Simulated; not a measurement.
**SnO, stacking variants**

The reference is SnO in the litharge type structure (space group P4/nmm, No. 129; a = 3.770 Å, c = 4.560 Å; layered, stacked along the Cartesian z axis).

Each stacking is fully relaxed; shifts [u, v] are in units of the layer's in-plane vectors (at 120° in hexagonal layers), while a₁, a₂ are such vectors taken at 60°.

Levels (PAW): PBEsol-D3(BJ) (420 eV, no spin-orbit coupling); r2SCAN (500 eV, spin-orbit coupling left out); HSE06 (420 eV, no spin-orbit coupling).

Band gaps by level, all at the geometries relaxed with PBEsol-D3(BJ):

| case | PBEsol-D3(BJ) | r2SCAN | HSE06 |
|---|---|---|---|
| base | zero | zero | – |
| one layer a cell, next layer shifted by [1/2, 1/2], start I4/mmm | 1.96 eV | [?] | [?] |
| one layer a cell, next layer shifted by [1/2, 0], start Cmcm | 0.47 eV | 0.62 eV | [?] |

Q: Complete the table.

A: 
- one layer a cell, next layer shifted by [1/2, 1/2], start I4/mmm, r2SCAN: 2.21 eV
- one layer a cell, next layer shifted by [1/2, 1/2], start I4/mmm, HSE06: 2.72 eV
- one layer a cell, next layer shifted by [1/2, 0], start Cmcm, HSE06: 0.97 eV

Single points use the geometry relaxed with PBEsol-D3(BJ). HSE06 gaps are upper bounds (no full band path). No phonon test of stability was made. All final runs are without spin polarisation. A zero or small gap of SnO can be the functional's error rather than a property of the material.
